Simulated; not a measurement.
An ideal cubic perovskite cell is held by its symmetry; such compounds can tilt or shift off centre at room temperature. The starting structures come from a database of crystals and need not be the phases stable at ambient conditions.

Tunnelling through a barrier is set by its complex band structure: the current falls as exp(−2κd) with the smallest κ.

```xyz
5
Lattice="4.0093 0.0000 0.0000 0.0000 4.0093 0.0000 0.0000 0.0000 4.0093" Properties=species:S:1:pos:R:3 pbc="T T T"
Na     0.0000     0.0000     0.0000
Nb     2.0047     2.0047     2.0047
O      2.0047     2.0047     0.0000
O      0.0000     2.0047     2.0047
O      2.0047     0.0000     2.0047
```

The cell is taken as given; by r2SCAN it stands under a pressure of -8.3 GPa.

Transport runs along the normal of the first two printed cell vectors, the (001) plane of the conventional cell.

No gap correction and no spin-orbit coupling; mid-gap is the computed energy nearest the middle.

Compute, with r2SCAN, the band gap and the smallest decay constant κ at mid-gap.

Gap 1.97 eV on a 8×8×8 mesh; κ = 0.234 1/Å, at the zone centre.
